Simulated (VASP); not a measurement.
InP: band gap against strain

InP (zinc blende, F-43m, 24.741 Å³/atom and stress up to 0.01 GPa in the relaxed cell, cube axes along x, y and z) under an equal strain ε along x and y, with z held. LDA in VASP (plane waves, PAW), 480 eV, 10×10×10 Γ-centred mesh, Gaussian smearing 0.05 eV; ions are relaxed, or left where forces stay under 0.02 eV/Å, within the symmetry of each cell. Gaps are the smallest on the run's k-mesh, which can miss an edge that lies off it, without spin-orbit coupling; in all rows the valence edge lies at Γ and the conduction edge at Γ.

Here s stands for strain and Eg for gap.

```csv
strain (%),gap (eV)
-3.00,?
-1.50,0.740
-1.00,0.695
-0.50,0.649
0.00,0.604
```

Taking a straight line for Eg over the 4 complete rows: Means: s -0.75000, Eg 0.6720. About the means, the sum of products is -0.11350 and the sum of squares of s is 1.2500; the slope is their ratio. Least squares gives Eg = 0.6039 - 0.09080·s. Residuals (row less fit): -0.0001, 0.0003, -0.0003, 0.0001; standard error 0.0003 (degrees of freedom: 2). Over these rows the gap moves by -9.08 ± 0.03 eV per unit strain.

Q: What does the fit predict for Eg at s = -3.00, and how far is the calculated value from it?

A: Eg = 0.6039 - 0.09080 × (-3.0) = 0.8763 eV. The calculation gives 0.873 eV, 0.0033 eV below the prediction (1.2 % of the range of Eg in the table). The row lies outside the fitted rows, so this is an extrapolation. The scatter of the fitted rows lies at the last printed digit.

A polynomial of degree 2 through the 6 other runs of the series gives 0.873 there, so most of the miss is curvature that the fit leaves out. Spin-orbit coupling is left out, which can shift this property for InP. Rows are the converged runs of the series near zero and its far end; series whose fitted rows scatter by over a few per cent of the range, as at a crossing or softening among them, aren't shown in this form, nor equations of state whose B0' disagrees with the runs' pressures. Most that stay on the fit to the last digits aren't either.
